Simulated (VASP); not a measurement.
**GaSb: energy against volume**

GaSb (zinc blende, F-43m, 28.496 Å³/atom and stress up to 0.14 GPa in the relaxed cell, cube axes along x, y and z) under an equal strain ε along all three axes. PBEsol in VASP (plane waves, PAW), 480 eV, 10×10×10 Γ-centred mesh, Methfessel-Paxton smearing 0.10 eV; ions are relaxed, or left where forces stay under 0.02 eV/Å, within the symmetry of each cell.

Here V stands for volume and E for E less E0.

| volume (Å³/atom) | E less E0 (meV/atom) | pressure (GPa) |
|---|---|---|
| 26.820 | 19.56 | 3.79 |
| 27.233 | 11.09 | 2.76 |
| 27.650 | 5.09 | 1.81 |
| 28.071 | 1.45 | 0.94 |
| 28.496 | 0.00 | 0.14 |
| 28.926 | 0.56 | -0.60 |
| 29.360 | 3.11 | -1.31 |
| 29.798 | 7.53 | -1.96 |
| 30.240 | 13.73 | -2.56 |
| 31.139 | ? | ? |

**Question.** Fit E against V with the third-order Birch-Murnaghan form, a cubic in V^(-2/3), and predict the withheld value at V = 31.139.

**Answer.** With u = V^(-2/3) - 0.1072, the rows have u = 0.0044077, 0.0032764, 0.0021629, 0.0010667, -0.0000125, -0.0010774, -0.0021258, -0.0031580, -0.0041743. Least squares gives E = -0.031 + 416.5·u + 900670·u² + 2865143·u³. Residuals (row less fit): 0.012, -0.013, -0.022, 0.008, 0.036, -0.002, -0.016, -0.016, 0.014; standard error 0.024 (degrees of freedom: 5). Its minimum lies at u = -0.0002315, so V0 = (0.1069685)^(-3/2) = 28.58. There d²E/du² = 1797000 and d³E/du³ = 1.719e7, so B0 = (4/9) × 28.58^(-7/3) × 1797000 × 0.160218 = 51.2 GPa (the last factor turns the table's units into GPa). At the withheld row, u = -0.0061669, so E = -0.031 + 416.5 × (-0.0061669) + 900670 × (-0.0061669)² + 2865143 × (-0.0061669)³ = 30.982 meV/atom. The calculation gives 31.03 meV/atom, 0.048 meV/atom above the prediction (0.2 % of the range of E in the table). The row lies outside the fitted rows, so this is an extrapolation. From the scatter of the fitted rows alone, a prediction at this place has a standard error of 0.097 meV/atom, so the miss is 0.5 times that.

This level leaves no gap over 0.05 eV at strain 0.00, 0.50, 1.00, 1.50, 2.00, 3.00 %. Spin-orbit coupling is left out, which can shift these values for the heavy elements here. Other structures, which can take over under pressure, weren't tried. The same form fitted to the pressure column gives B0' = 4.8. Rows are the converged runs of the series near zero and its far end; series whose fitted rows scatter by over a few per cent of the range, as at a crossing or softening among them, aren't shown in this form.
